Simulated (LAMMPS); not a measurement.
Simulation of SiC (zinc blende), solid and liquid side by side in a cell of 864 atoms at 5 GPa.

Computed with classical MD, pair style vashishta, file SiC.vashishta, run in LAMMPS.

* **melting point**: 3090 ± 62 K
* **enthalpy of fusion**: 0.57 eV/atom
* **entropy of fusion**: 2.1 kB/atom
* **volume change on melting**: 13 %
* **volume of the solid at the melting point**: 11.21 Å³/atom
* **volume of the liquid there**: 12.68 Å³/atom
* **Clausius-Clapeyron slope**: 50 K/GPa
* **limit of superheating of the perfect crystal**: 3700 K
* **cost**: about 90 core-minutes (a rough figure)

Potential: file SiC.vashishta of the LAMMPS distribution; its header cites P. Vashishta, R. K. Kalia, A. Nakano, and J. P. Rino. J. Appl. Phys. 101, 103515 (2007).

Caution: at ambient pressure real SiC sublimes or decomposes before or as it melts. This run is at 5 GPa, and the properties of its liquid are the potential's, not measured ones. Caution: the error of the potential's melting point is set to 2 % at least, a picked allowance for cell size and run length.
